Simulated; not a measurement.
For cubic perovskite RbZnF3, LDA (PAW) gives:

| Quantity | Result |
|---|---|
| equilibrium lattice constant a | 4.027 Å |
| bulk modulus | 94.9 GPa |
| cohesive energy | 4.34 eV/atom |
| band gap at the measured cell | 3.61 eV |

Problem. What does HSE06 (PAW) give for the same quantities?

Solution. 
- lattice constant a: 4.139 Å (goes up by 2.8 %)
- bulk modulus: 75.4 GPa (falls by 21 %)
- cohesive energy: 3.53 eV/atom (drops by 0.81 eV/atom)
- band gap at the measured cell: 6.31 eV (rises by 2.70 eV)

For comparison: lattice constant a 4.122 Å (measured, temperature not stated, not corrected to a static lattice; as tabulated in Moreira and Dias (2007), arXiv:cond-mat/0703451).

Changes are worked out from the printed values.

Unless a cell is named, each level is at its own relaxed cell (LDA 13.07, HSE06 14.18 Å³/atom).

Spin–orbit coupling is included only where a level's name says +SOC; with heavier elements it mostly lowers gaps and can invert bands. Density-functional gaps are differences of (generalised) Kohn–Sham levels.

Caveats: the relaxation could not lower the start's symmetry, so the cell can be a saddle point above a distorted one (LDA, HSE06). The program's density-functional and Hartree–Fock values are scalar-relativistic unless marked +SOC, with PAW data made under PBE.
